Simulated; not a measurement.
Here is the system:

End structure of the (100) surface of polar orthorhombic HfO2 (a metastable polymorph) in its 1x1 cell (cut with top plane Hf, bottom plane Hf), outermost plane spacing 0.54 Å in the ideal cut (in the relaxation 4 Hf–O bonds broke; O ended outermost):

```yaml
crystal:
  lattice:
    - [5.06908, 0.00000, 0.00000]
    - [0.00000, 5.10122, 0.00000]
    - [0.00000, 0.00000, 29.00000]
  atoms:
    - { symbol: Hf, position: [0.28571, 0.33119, 0.28284] }
    - { symbol: O, position: [0.13168, 0.68080, 0.27565] }
    - { symbol: O, position: [0.53364, 0.05760, 0.30708] }
    - { symbol: O, position: [0.48110, 0.52392, 0.33089] }
    - { symbol: O, position: [0.02887, 0.16758, 0.32288] }
    - { symbol: Hf, position: [0.22451, 0.82240, 0.34379] }
    - { symbol: Hf, position: [0.71052, 0.25718, 0.36669] }
    - { symbol: O, position: [0.94481, 0.61217, 0.37811] }
    - { symbol: O, position: [0.46487, 0.97229, 0.39564] }
    - { symbol: O, position: [0.52057, 0.45119, 0.42231] }
    - { symbol: O, position: [0.96059, 0.08853, 0.41993] }
    - { symbol: Hf, position: [0.76409, 0.74748, 0.44208] }
    - { symbol: Hf, position: [0.27255, 0.22264, 0.46072] }
    - { symbol: O, position: [0.04524, 0.56202, 0.47992] }
    - { symbol: O, position: [0.50235, 0.92300, 0.48558] }
    - { symbol: O, position: [0.50235, 0.42300, 0.51442] }
    - { symbol: O, position: [0.04524, 0.06202, 0.52008] }
    - { symbol: Hf, position: [0.27255, 0.72264, 0.53928] }
    - { symbol: Hf, position: [0.76409, 0.24748, 0.55792] }
    - { symbol: O, position: [0.96059, 0.58853, 0.58007] }
    - { symbol: O, position: [0.52057, 0.95119, 0.57769] }
    - { symbol: O, position: [0.46487, 0.47229, 0.60436] }
    - { symbol: O, position: [0.94481, 0.11217, 0.62189] }
    - { symbol: Hf, position: [0.71052, 0.75718, 0.63331] }
    - { symbol: Hf, position: [0.22451, 0.32240, 0.65621] }
    - { symbol: O, position: [0.02887, 0.66758, 0.67712] }
    - { symbol: O, position: [0.48110, 0.02392, 0.66911] }
    - { symbol: O, position: [0.53364, 0.55760, 0.69292] }
    - { symbol: O, position: [0.13168, 0.18080, 0.72435] }
    - { symbol: Hf, position: [0.28571, 0.83119, 0.71716] }
```

Set-up: 30 atoms, Hf10O20, 12.9 Å thick at the start; mesh 5x5x1; 0.025 eV smearing; dipole correction on; single point; on the structure that PBE left under its start's symmetry; no spin, no spin-orbit, no U.

Question: What ionisation potential (bulk valence edge below the top vacuum level) does r2SCAN, at the PBE geometry give?

Answer: 3.99 eV

Question: What electron affinity (the ionisation potential less the bulk band gap) does r2SCAN, at the PBE geometry give?

Answer: -0.88 eV

Question: Give the surface energy (mean of both faces) at the level r2SCAN, at the PBE geometry.

Answer: 2.82 J/m^2
